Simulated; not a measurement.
Functionals compared on the (111)B surface of zinc-blende InP, P-terminated, 2x2 with 3 H on 4 top atoms (bottom of the slab: 3 H on 4 bottom sites), in the program (plane waves, PAW). The structure was relaxed with PBE; the other rows are single points on it. Cutoff 420 eV (500 eV for r2SCAN).

Set-up: 38 atoms, 14.4 Å thick at the start with caps and adatoms; mesh 3x3x1; 0.025 eV smearing; dipole correction on; 8 atoms held, the rest relaxed; symmetry of the start imposed; no spin, no spin-orbit, no U. These notes are the PBE run's.

| functional | gap of the slab on its k-mesh (eV) | highest filled level below the top vacuum level (eV) | rough cost of the single point |
|---|---|---|---|
| PBE | 1.02 | 4.78 | – |
| r2SCAN | 1.40 | 4.97 | around 4 core-minutes (rough) |

The program is an electronic-structure code.
